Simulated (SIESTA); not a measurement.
**One base run on a (100) slab of Ge3N4 (cut from a parent of space group no. 176; 14 atoms in the cell) and variants with one or more settings moved**

```
Ge3N4
1.0
    3.05268     0.00000     0.00000
    0.00000     7.97042     0.00000
    0.00000     0.00000    18.78210
Ge N
6 8
Cartesian
  2.28951   7.80814   9.47769
  0.76317   2.69265  11.86011
  0.76317   5.50796   7.83580
  2.28951   1.00762   6.52969
  2.28951   2.95021   9.02711
  0.76317   7.55058  12.31071
  2.28951   1.26518   8.34479
  0.76317   5.25040   6.02070
  2.28951   6.34956   8.36549
  0.76317   0.16602   6.00000
  0.76317   3.82508   8.55570
  2.28951   6.67571  12.78210
  2.28951   2.72592  10.85910
  0.76317   7.77487  10.47870
```

Base run A: SIESTA 5.4.2 with GGA revPBE, numerical atomic orbitals DZP, PseudoDojo PBE standard norm-conserving potentials (rewritten from UPF to PSML), self-consistent single point.

Its settings: XC.functional = GGA; XC.authors = revPBE; potentials = PseudoDojo PBE standard; PAO.BasisSize = DZP; PAO.EnergyShift = 0.005 Ry; MeshCutoff = 300 Ry; kgrid.MonkhorstPack = 6 2 1; OccupationFunction = FD; ElectronicTemperature = 580.23 K; MaxSCFIterations = 150; SCF.Mixer.Method = Pulay; SCF.Mixer.Weight = 0.1; SCF.Mixer.History = 8; SCF.DM.Tolerance = 1.0E-05.

The starting cell comes from a database of computed structures (which also holds hypothetical and non-ambient phases and stackings), without a prior relaxation at this level. The slab is cut from that crystal, and its faces are unrelaxed. Its lattice was rescaled in the plane by a random factor within 2.5 % of one. Spin polarisation is off, though cut faces can carry moments; a gap of a slab can lie between surface states. The two faces of this cut differ, and no dipole correction was used. Values carry the incompleteness of an atom-centred basis. In the base run, forces exceed 1 eV/Å.

ΔF is the free energy per atom less that of run A. 

Run A gave: largest force (eV/Å) 3.382; gap on the mesh (eV) 0.063; k-points 8.

Runs:
- B: kgrid.MonkhorstPack: 6 2 1 → 6 3 1; ElectronicTemperature: 580.23 K → 348.14 K
- C: SCF.DM.Tolerance: 1.0E-05 → default; SCF.DM.Converge: default → false; SCF.H.Converge: default → false; SCF.FreeE.Converge: default → true; SCF.FreeE.Tolerance: default → 1.0E-04 eV
- D: kgrid.MonkhorstPack: 6 2 1 → 26 10 1
- E: vacuum of 5 angstrom (first run: 12 Å)
- F: MaxSCFIterations: 150 → 300; SCF.Mixer.Weight: 0.1 → 0.3
- G: Diag.Algorithm: default → divide-and-conquer
- H: PAO.SplitNorm: default → 0.3

Q: What does run H change against A?

A: The free energy falls by 54.6 meV/atom, the largest force goes from 3.382 to 3.212 eV/Å and the gap on the mesh goes from 0.063 to 0.077 eV.

Q: What does run D change against A?

A: The free energy drops by 1.1 meV/atom, the largest force hardly changes (3.382 to 3.381 eV/Å) and the gap on the mesh goes from 0.063 to 0.035 eV.

```tsv
run	ΔF (meV/atom)	largest force (eV/Å)	gap on the mesh (eV)	k-points
A	0.00	3.382	0.063	8
B	0.99	3.390	0.071	10
C	0.00	3.383	0.063	8
D	-1.14	3.381	0.035	136
E	-0.86	3.397	0.059	8
F	0.00	3.382	0.063	8
G	0.00	3.382	0.063	8
H	-54.6	3.212	0.077	8
```
